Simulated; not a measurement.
Consider this model of amorphous germanium telluride (Ge$_{30}$Te$_{30}$).

```xyz
60
Lattice="11.9849 0.0974 0.2784 0.0974 11.6931 0.3416 0.2784 0.3416 12.2132" Properties=species:S:1:pos:R:3 pbc="T T T"
Ge     4.3572     7.5704    10.8446
Ge     5.1137     2.8660     6.4078
Ge     3.7114     5.1930    10.7581
Ge    11.6690    10.3554     2.4942
Ge     3.2520     6.2263     3.1446
Ge     5.4290     7.9536     0.9004
Ge     1.9792     1.8872     7.6071
Ge     3.0574     1.0100    11.6609
Ge     6.2407     6.8218     5.6981
Ge     9.8414     8.7257    10.6348
Ge     0.1469     0.2494     4.6562
Ge     9.6065     9.1095     5.3450
Ge     5.9940     2.7976     0.5183
Ge     8.2979     3.7231     5.6382
Ge     6.7437     7.6996     9.7123
Ge    11.8587     7.3214     1.5807
Ge     1.4627     4.9435     9.6283
Ge     8.9461     5.4411     1.8818
Ge    10.9463     0.6849     8.9465
Ge     0.5868     6.6053     6.3479
Ge     7.6434    11.1420     1.8149
Ge     1.7675    10.6611    11.1598
Ge     2.1430     8.3137    11.9958
Ge     9.0269     6.2970     8.9101
Ge     5.6018     3.5761    10.2397
Ge     7.1981    11.6114     8.9715
Ge     3.6383     8.5737     8.4861
Ge    10.7516     4.2290     9.1192
Ge     5.3448    11.1250     5.1271
Ge     0.3347     3.3702     1.2279
Te     1.6600    10.6306     8.4608
Te     7.0771     5.8057    12.4446
Te     2.6265     4.5564     7.2322
Te    11.1122    10.9656    11.9452
Te     9.4925     3.1127     3.2008
Te     4.4819     1.3812     9.1430
Te     3.5368     7.6090     5.8928
Te     7.2562     0.9827     5.9849
Te    11.0218     5.8342    12.1198
Te     6.0912     9.4480     7.6256
Te     0.5623     7.5674     9.0311
Te     9.3109     8.0877     2.5649
Te     5.9418     4.5071     4.2171
Te     6.5233     5.1875     8.1903
Te     9.7015    11.7077     3.9212
Te     9.6178    10.2403     8.2316
Te     1.2798     0.7030     2.1068
Te     7.3140     9.9734    11.5733
Te    11.1847     2.6309     6.8752
Te     0.8540     2.4399    10.7842
Te     0.5604     5.6226     3.3892
Te     5.2839     0.7260     2.2769
Te     6.4860     8.8158     3.5831
Te     0.3607     9.1488     4.8961
Te     8.9287     2.2436    12.4615
Te     3.0735     1.4124     5.1380
Te     8.7630     2.3334     9.6237
Te     3.0698     4.1843     1.0847
Te     3.0004     8.8447     2.0831
Te     9.6797     6.4019     6.2801
```

These are PBE, scalar-relativistic without spin-orbit coupling, PAW (unnamed code default set, large-core Te) (plane waves to 420 eV) values and carry that method's errors.

Preparation: random packing, a CHGNet melt and quench, and a DFT relaxation. The hot cell started wider than the set density and was brought back towards it in steps. It is the lowest in DFT energy of 4 quenches. It is a model cell: composition and starting density were chosen by hand, and all elements were melted together. No dispersion term was used. Its density started from a set value of 5.84 and ended at 5.84 g/cm³. The simulated quench (nominally 42 K/ps over its main leg) is rapid and tends to freeze in more defects than a deposited or slowly cooled glass has. One small periodic cell is one sample of the glass; other quenches scatter about these values. The volume was held where the preparation left it and the shape relaxed, at a PBE pressure of 1.5 GPa. Stress components on the final sampling reach 1.6 GPa. On a 2×2×2 Γ-centred mesh force components of up to 0.24 eV/Å stay, since the relaxation ran on one k-point at (1/4, 1/4, 1/4).

Cut-offs for bonds: Ge-Ge 2.85 Å, Ge-Te 3.18 Å, Te-Te 3.31 Å.

### Question
Give the coordination numbers, mean bond lengths and angles.

### Answer

| Property | Result |
|---|---|
| Mean coordination of Ge | 4.40 (2 with 3, 16 with 4, 10 with 5, 2 with 6) |
| Mean coordination of Te | 3.87 (9 with 3, 16 with 4, 5 with 5) |
| Mean Ge-Te bond | 2.886 Å (spread 0.132 Å, 106 counted) |
| Mean Ge-Ge bond | 2.619 Å (spread 0.089 Å, 13 counted) |
| Mean Te-Te bond | 3.132 Å (spread 0.169 Å, 5 counted) |
| Bond angle at Ge | mean 106.0°, spread 26.7° |
| Bond angle at Te | mean 104.2°, spread 27.2° |
